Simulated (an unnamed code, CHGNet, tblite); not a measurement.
## Lattice parameter c of tetragonal perovskite PbTiO₃: levels of theory against measurement

Reference value: 4.155 Å (measured, 0 K, extrapolated to 0 K; as tabulated in Zhang et al. (2017), arXiv:1702.04817).

```csv
level (code),value (Å),difference (%)
GFN1-xTB (tblite),4.102,-1.28
CHGNet-r²SCAN,4.252,+2.33
LDA (unnamed code),4.055,-2.41
PBE+SOC (unnamed code),4.796,+15.4
PBEsol (unnamed code),4.263,+2.60
PBEsol+SOC (unnamed code),4.326,+4.12
r²SCAN (unnamed code),4.484,+7.92
r²SCAN+SOC (unnamed code),4.505,+8.42
HSE06 (unnamed code),4.684,+12.7
```

Once the reference is moved by up to 0.50 % (a margin picked here for doubts on the reference and the settings, and for temperature and zero-point motion) and values within 0.17 % count as equal, the nearest can be GFN1-xTB (-1.28 %) or CHGNet-r²SCAN (+2.33 %). Farthest off among them: PBE+SOC (+15.4 %).

The reference isn't brought to a static lattice, while the calculations are for one, so the differences are not the levels' errors alone.  Density-functional levels without +SOC have no spin–orbit coupling. GFN1-xTB: the method was fitted mainly to molecules. GFN1-xTB: the run uses a supercell at the zone centre in place of a k mesh. PBE+SOC: the run stays in the polar tetragonal phase (P4mm), and its long c axis is PBE's well-known overestimate of the tetragonal distortion of PbTiO₃ (supertetragonality). Cutoffs and k meshes differ between the levels. The unnamed code's density-functional and Hartree–Fock values are scalar-relativistic unless marked +SOC, with PAW data made under PBE.

Machine-learned potentials (CHGNet-r²SCAN) are trained on DFT data: a solid inside that data is no test of them.

Differences are worked out from the printed values.

The unnamed code is a quantum-chemistry and plane-wave program.
